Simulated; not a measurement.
## (Cd,Hg)Te: CdHgTe2

A 16-atom cell of (Cd,Hg)Te started in the zinc blende structure, site fractions Cd 0.500, Hg 0.500, short-range order -0.33 in the first shell of the mixed sites (0 is random, a negative value favours unlike neighbours), space group P-4m2 at the end, an ordered arrangement that its symmetry holds.

The mixing enthalpy is taken against the end members in the zinc blende type, relaxed in the same cell and mesh.

Computed with PBE (plane waves to 420 eV, PAW). Spin–orbit coupling is left out; with elements this heavy it can move edges by tenths of an eV. Its k-point mesh 4×4×4, Fermi–Dirac width 0.01 eV.

* **volume per atom**: 36.60 Å³
* **Cd–Te bonds**: 2.867 Å on average, from 2.867 to 2.867 (16)
* **Hg–Te bonds**: 2.883 Å on average, from 2.883 to 2.883 (16)
* **mixing enthalpy per site of the mixed sublattice**: 8 meV
* **departure of the mean lattice parameter from Vegard's line**: under 0.15 %, inside the noise of the relaxations
* **PBE gap over the mesh and listed points off it**: closed or nearly so

```
CELL_PARAMETERS angstrom
      0.00000     6.64052     6.64052
      6.64028     0.00000     6.64052
      6.64028     6.64052     0.00000
ATOMIC_POSITIONS crystal
  Cd 0.00000 0.00000 0.00000
  Hg 0.00000 0.00000 0.50000
  Hg 0.00000 0.50000 0.00000
  Cd 0.00000 0.50000 0.50000
  Cd 0.50000 0.00000 0.00000
  Hg 0.50000 0.00000 0.50000
  Hg 0.50000 0.50000 0.00000
  Cd 0.50000 0.50000 0.50000
  Te 0.12604 0.12396 0.12396
  Te 0.12396 0.12604 0.62604
  Te 0.12396 0.62604 0.12604
  Te 0.12604 0.62396 0.62396
  Te 0.62604 0.12396 0.12396
  Te 0.62396 0.12604 0.62604
  Te 0.62396 0.62604 0.12604
  Te 0.62604 0.62396 0.62396
```
